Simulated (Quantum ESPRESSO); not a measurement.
**A self-consistent single point of CsBr (Pm-3m, 2 atoms in the cell) with Quantum ESPRESSO**

Method of the run: PBE, GBRV 1.5 ultrasoft (PBE) pseudopotentials (plane waves; Quantum ESPRESSO).

Input:

```fortran
&CONTROL
    calculation = 'scf'
    prefix = 'pwscf'
    outdir = './tmp/'
    pseudo_dir = './'
    verbosity = 'high'
    tprnfor = .true.
    tstress = .true.
/
&SYSTEM
    ibrav = 0
    nat = 2
    ntyp = 2
    ecutwfc = 40
    ecutrho = 200
    occupations = 'smearing'
    smearing = 'fd'
    degauss = 0.00147
/
&ELECTRONS
    conv_thr = 1.0e-11
    mixing_beta = 0.3
/
ATOMIC_SPECIES
Cs   132.9055  cs_pbe_v1.uspp.F.UPF
Br    79.9040  br_pbe_v1.4.uspp.F.UPF
ATOMIC_POSITIONS {angstrom}
Cs    0.0000000000    0.0000000000    0.0000000000
Br    2.1342750000    2.1342750000    2.1342750000
K_POINTS {automatic}
6 6 6  0 0 0
CELL_PARAMETERS {angstrom}
   4.2685500000     0.0000000000     0.0000000000
   0.0000000000     4.2685500000     0.0000000000
   0.0000000000     0.0000000000     4.2685500000
```

Output (repeated stretches shortened):

```
     Message from routine setup:
     using ibrav=0 with symmetry is DISCOURAGED, use correct ibrav instead
     G-vector sticks info
     --------------------
     sticks:   dense  smooth     PW     G-vecs:    dense   smooth      PW
     Sum        1041     829    249                25173    17845    2969

     bravais-lattice index     =            0
     lattice parameter (alat)  =       8.0664  a.u.
     unit-cell volume          =     524.8530 (a.u.)^3
     number of atoms/cell      =            2
     number of atomic types    =            2
     number of electrons       =        16.00
     number of Kohn-Sham states=           12
     kinetic-energy cutoff     =      40.0000  Ry
     charge density cutoff     =     200.0000  Ry
     scf convergence threshold =      1.0E-11
     mixing beta               =       0.3000
     number of iterations used =            8  plain     mixing
     Exchange-correlation=  SLA  PW   PBX  PBC
                           (   1   4   3   4   0   0   0)

     crystal axes: (cart. coord. in units of alat)
               a(1) = (   1.000000   0.000000   0.000000 )
               a(2) = (   0.000000   1.000000   0.000000 )
               a(3) = (   0.000000   0.000000   1.000000 )

     reciprocal axes: (cart. coord. in units 2 pi/alat)
               b(1) = (  1.000000  0.000000  0.000000 )
               b(2) = (  0.000000  1.000000  0.000000 )
               b(3) = (  0.000000  0.000000  1.000000 )

     ./cs_pbe_v1.uspp.F.UPF
     Pseudo is Ultrasoft + core correction, Zval =  9.0
     Using radial grid of  905 points,  6 beta functions with:
     Q(r) pseudized with  6 coefficients,  rinner =    1.500   1.500   1.500
                                                       1.500   1.500

     ./br_pbe_v1.4.uspp.F.UPF
     Pseudo is Ultrasoft + core correction, Zval =  7.0
     Using radial grid of  879 points,  6 beta functions with:
     Q(r) pseudized with  8 coefficients,  rinner =    1.100   1.100   1.100
                                                       1.100   1.100

     atomic species   valence    mass     pseudopotential
     Cs                9.00   132.90550     Cs( 1.00)
     Br                7.00    79.90400     Br( 1.00)

     48 Sym. Ops., with inversion, found

   Cartesian axes

     site n.     atom                  positions (alat units)
         1        Cs     tau(   1) = (   0.0000000   0.0000000   0.0000000  )
         2        Br     tau(   2) = (   0.5000000   0.5000000   0.5000000  )

   Crystallographic axes

     site n.     atom                  positions (cryst. coord.)
         1        Cs     tau(   1) = (  0.0000000  0.0000000  0.0000000  )
         2        Br     tau(   2) = (  0.5000000  0.5000000  0.5000000  )

     number of k points=    20  Fermi-Dirac smearing, width (Ry)=  0.0015
                       cart. coord. in units 2pi/alat
        k(    1) = (   0.0000000   0.0000000   0.0000000), wk =   0.0092593
        k(    2) = (   0.0000000   0.0000000   0.1666667), wk =   0.0555556
        k(    3) = (   0.0000000   0.0000000   0.3333333), wk =   0.0555556
   [... 17 lines left out ...]

     Dense  grid:    25173 G-vectors     FFT dimensions: (  40,  40,  40)

     Smooth grid:    17845 G-vectors     FFT dimensions: (  36,  36,  36)

     Initial potential from superposition of free atoms

     starting charge      15.9606, renormalised to      16.0000

     Self-consistent Calculation

     iteration #  1     ecut=    40.00 Ry     beta= 0.30
     Davidson diagonalization with overlap

---- Real-time Memory Report at c_bands before calling an iterative solver
           122 MiB given to the printing process from OS
            32 MiB allocation reported by mallinfo(arena+hblkhd)
------------------
     ethr =  1.00E-02,  avg # of iterations =  3.7

     Threshold (ethr) on eigenvalues was too large:
     Diagonalizing with lowered threshold

     Davidson diagonalization with overlap

---- Real-time Memory Report at c_bands before calling an iterative solver
           134 MiB given to the printing process from OS
            38 MiB allocation reported by mallinfo(arena+hblkhd)
------------------
     ethr =  3.30E-04,  avg # of iterations =  2.8

     total energy              =    -110.16828397 Ry
     estimated scf accuracy    <       0.05107216 Ry

     iteration #  2     ecut=    40.00 Ry     beta= 0.30
     Davidson diagonalization with overlap

---- Real-time Memory Report at c_bands before calling an iterative solver
           138 MiB given to the printing process from OS
            42 MiB allocation reported by mallinfo(arena+hblkhd)
------------------
     ethr =  3.19E-04,  avg # of iterations =  2.1

     total energy              =    -110.16897570 Ry
     estimated scf accuracy    <       0.00941833 Ry

     iteration #  3     ecut=    40.00 Ry     beta= 0.30
     Davidson diagonalization with overlap

---- Real-time Memory Report at c_bands before calling an iterative solver
           139 MiB given to the printing process from OS
            43 MiB allocation reported by mallinfo(arena+hblkhd)
------------------
     ethr =  5.89E-05,  avg # of iterations =  2.5

     total energy              =    -110.17081904 Ry
     estimated scf accuracy    <       0.00116905 Ry

   [... 8 blocks of this kind left out ...]

     iteration # 12     ecut=    40.00 Ry     beta= 0.30
     Davidson diagonalization with overlap

---- Real-time Memory Report at c_bands before calling an iterative solver
           143 MiB given to the printing process from OS
            46 MiB allocation reported by mallinfo(arena+hblkhd)
------------------
     ethr =  1.13E-13,  avg # of iterations =  2.9

     total energy              =    -110.17094781 Ry
     estimated scf accuracy    <          1.1E-10 Ry

     iteration # 13     ecut=    40.00 Ry     beta= 0.30
     Davidson diagonalization with overlap

---- Real-time Memory Report at c_bands before calling an iterative solver
           143 MiB given to the printing process from OS
            46 MiB allocation reported by mallinfo(arena+hblkhd)
------------------
     ethr =  1.13E-13,  avg # of iterations =  2.8

     End of self-consistent calculation

          k = 0.0000 0.0000 0.0000 (  2205 PWs)   bands (ev):

   -16.5316  -9.1671  -3.1197  -3.1197  -3.1197   3.2164   3.2164   3.2164
     7.7919   8.1318   8.1318  12.4004

     occupation numbers
     1.0000   1.0000   1.0000   1.0000   1.0000   1.0000   1.0000   1.0000
     0.0000   0.0000   0.0000   0.0000

          k = 0.0000 0.0000 0.1667 (  2232 PWs)   bands (ev):

   -16.5176  -9.1715  -3.2274  -3.0924  -3.0924   2.7985   3.1640   3.1640
     8.3096   8.4552   8.7445  12.2374

     occupation numbers
     1.0000   1.0000   1.0000   1.0000   1.0000   1.0000   1.0000   1.0000
     0.0000   0.0000   0.0000   0.0000

   [... 18 blocks of this kind left out ...]

     the Fermi energy is     5.2999 ev

!    total energy              =    -110.17094781 Ry
     estimated scf accuracy    <          1.6E-12 Ry
     smearing contrib. (-TS)   =       0.00000000 Ry
     internal energy E=F+TS    =    -110.17094781 Ry

     The total energy is F=E-TS. E is the sum of the following terms:
     one-electron contribution =      -4.19755797 Ry
     hartree contribution      =       8.77341907 Ry
     xc contribution           =     -56.49366487 Ry
     ewald contribution        =     -58.25314404 Ry

     convergence has been achieved in  13 iterations

     Forces acting on atoms (cartesian axes, Ry/au):

     atom    1 type  1   force =     0.00000000    0.00000000    0.00000000
     atom    2 type  2   force =     0.00000000    0.00000000    0.00000000

     Total force =     0.000000     Total SCF correction =     0.000000

          total   stress  (Ry/bohr**3)                   (kbar)     P=       12.10
   0.00008227   0.00000000   0.00000000           12.10        0.00        0.00
   0.00000000   0.00008227   0.00000000            0.00       12.10        0.00
   0.00000000   0.00000000   0.00008227            0.00        0.00       12.10

   JOB DONE.
```

The run converged in 13 iterations.

The starting cell has typed, rounded lattice constants, without a prior relaxation at this level. Its lattice was rescaled by up to half a per cent.
